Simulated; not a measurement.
## Effect of uniaxial strain ε_zz = −2.00 % on Ge

Consider Ge in the diamond structure (space group Fd-3m, No. 227; a = 5.762 Å). Axes: x, y, z lie along the cube axes.

The change: the cell is compressed by 2.00 % along z with no lateral relaxation; the atoms relax in the strained cell.

Calculations: plane-wave PAW DFT at the PBE level (unnamed code 420 eV), no spin-orbit coupling. Γ-centred 14×14×14 mesh, Fermi–Dirac width 0.05 eV.

Space group: I4_1/amd (No. 141) (base Fd-3m (No. 227))
Shortest interatomic distance: 4.683 bohr (base 4.715 bohr)
Energy relative to the base (free energy F): +3.1 meV/atom
Pressure (mean of the normal stresses, compression positive): 1.2 GPa (base 0.0 GPa)
Band gap: 0.07 eV (uncertain: the edges found look like a band crossing or inverted bands; the changed cell) (base zero)
Stress (xx, yy, zz, yz, xz, xy; compression positive): (0.8, 0.8, 2.1, 0.0, 0.0, 0.0) GPa (rough)

Without a gap, meshes like the base's 14×14×14 leave anisotropic stresses uncertain by several tenths of a GPa, and small strain energies with them. No phonon test of stability was made. The zero or small gap of Ge can change with the level of theory.
